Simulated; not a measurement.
What uniaxial strain ε_zz = −3.88 % does to MgS

Start from MgS in the rock salt structure (space group Fm-3m, No. 225; a = 5.2297 Å). Axes: x, y, z lie along the cube axes.

One thing is altered: the cell is compressed by 3.88 % along z with no lateral relaxation, atoms relaxed at fixed cell.

Calculations: unnamed code, PBE, PAW, cutoff 420 eV, spin-orbit coupling left out. k-mesh 11×11×11 (Γ-centred); smearing 0.05 eV (Fermi–Dirac).

* **Volume per atom**: 17.18 Å³ (base 17.88 Å³)
* **Space group**: I4/mmm (No. 139) (base Fm-3m (No. 225))
* **Energy relative to the base (free energy F)**: +14 meV/atom
* **Pressure (mean of the normal stresses, compression positive)**: 3.45 GPa (base 0.00 GPa)
* **Band gap**: 2.66 eV (base 2.76 eV)
* **Gap character**: indirect, Γ → M
* **Smallest direct gap**: 3.86 eV (base 3.60 eV)
* **Electron mass**: 0.49 mₑ along k, 0.31 mₑ across (at X) (base 0.52 mₑ along k, 0.29 mₑ across (at X))
* **Valence-band top at Γ (three highest levels, from the VBM)**: 0.00, 0.00, -0.18 eV (base 0.00, 0.00, 0.00 eV)
* **Stress (xx, yy, zz, yz, xz, xy; compression positive)**: (1.76, 1.76, 6.84, 0.00, 0.00, 0.00) GPa

Effective masses come from finite differences of ±0.01 Å⁻¹. Along k means along the line from Γ to the band edge. Whether these cells are dynamically stable was not tested. k-point labels follow each cell's own Brillouin zone.
